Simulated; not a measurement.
The parent structure is SnO₂ in the rutile structure (space group P4_2/mnm, No. 136).

```yaml
crystal:
  lattice:
    - [4.75991, 0.00000, 0.00000]
    - [0.00000, 4.75991, 0.00000]
    - [0.00000, 0.00000, 3.20075]
  atoms:
    - { symbol: Sn, position: [0.00000, 0.00000, 0.00000] }
    - { symbol: Sn, position: [0.50000, 0.50000, 0.50000] }
    - { symbol: O, position: [0.30591, 0.30591, 0.00000] }
    - { symbol: O, position: [0.80591, 0.19409, 0.50000] }
    - { symbol: O, position: [0.19409, 0.80591, 0.50000] }
    - { symbol: O, position: [0.69409, 0.69409, 0.00000] }
```

The other end (x = 1) is PbO₂ in the rutile structure (space group P4_2/mnm, No. 136): 14.10 Å³/atom, gap zero.

All numbers come from r2SCAN (PAW, no spin-orbit coupling).

Before the change:

The band gap is 1.77 eV and the gap character is direct at Γ. The hole mass is 1.7 mₑ along c, 1.3 mₑ across (at Γ).

One thing is altered: a fraction x = 0.5 of the Sn sites is given to Pb, ordered in a cell of 6 atoms (starting symmetry Cmmm) and fully relaxed.

Tabulated Pauling electronegativity and covalent radius: Sn 1.96, 1.39 Å; Pb 2.33, 1.46 Å.

Starting cell:

```yaml
crystal:
  lattice:
    - [0.00000, 0.00000, -3.28747]
    - [-4.88887, 0.00000, 0.00000]
    - [0.00000, 4.88887, 0.00000]
  atoms:
    - { symbol: Pb, position: [0.00000, 0.00000, 0.00000] }
    - { symbol: Sn, position: [0.50000, 0.50000, 0.50000] }
    - { symbol: O, position: [0.00000, 0.69409, 0.30591] }
    - { symbol: O, position: [0.50000, 0.19409, 0.19409] }
    - { symbol: O, position: [0.50000, 0.80591, 0.80591] }
    - { symbol: O, position: [0.00000, 0.30591, 0.69409] }
```

**Question.** Estimate the effect on the band gap, gap character, hole mass, mean first-shell distances and mixing energy.

**Answer.** The band gap drops by 1.53 eV (1.77 eV → 0.24 eV); the gap character (in this cell's own zone, which can be folded) stays direct at Γ; the hole mass changes from 1.7 mₑ along c, 1.3 mₑ across (at Γ) to 1.4 mₑ along a, 1.5 mₑ along b, 1.8 mₑ along c (at Γ; axes of the relaxed conventional Cmmm cell, a = 6.88 Å, b = 6.91 Å, c = 3.29 Å, where c is the rutile c axis, listed first in the starting cell); the mean first-shell distances comes out as Sn–O 2.076 Å (shortest bond in the end compound 2.059 Å), Pb–O 2.160 Å (shortest bond in the end compound 2.167 Å); the mixing energy amounts to +0.02 eV/atom (to 0.01 eV only).

Each cell is one ordered arrangement of few atoms, which overstates ordering effects compared with a random alloy. With Pb present, leaving out spin-orbit coupling can change the band edges. Effective masses come from finite differences of ±0.01 Å⁻¹. Whether these cells are dynamically stable was not tested. The final runs are not spin-polarised. Gaps under 0.05 eV, about the width of the smearing, are given as zero. A zero or small gap of SnPbO4 and PbO2 can be the functional's error rather than a property of the material. k-point labels follow each cell's own Brillouin zone.
